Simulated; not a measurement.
The parent structure is Al in the fcc (Cu type) structure (space group Fm-3m, No. 225; a = 4.041 Å; relaxed with 0.1 eV smearing). Axes: x, y, z lie along the cube axes.

All numbers come from DFT with PBE, PAW potentials and a 420 eV plane-wave cutoff, no spin-orbit coupling.

Perturbation: biaxial strain −1.25 %, plane normal [111], relaxed out of plane (Cartesian); in-plane vectors clamped, the third vector and the atoms free.

Problem. Predict the new out-of-plane strain and in-plane stress.

Solution. The out-of-plane strain comes out as +1.29 %; the mean in-plane stress (compression positive) comes out as +1.6 GPa.

Stability against distortions was not tested.
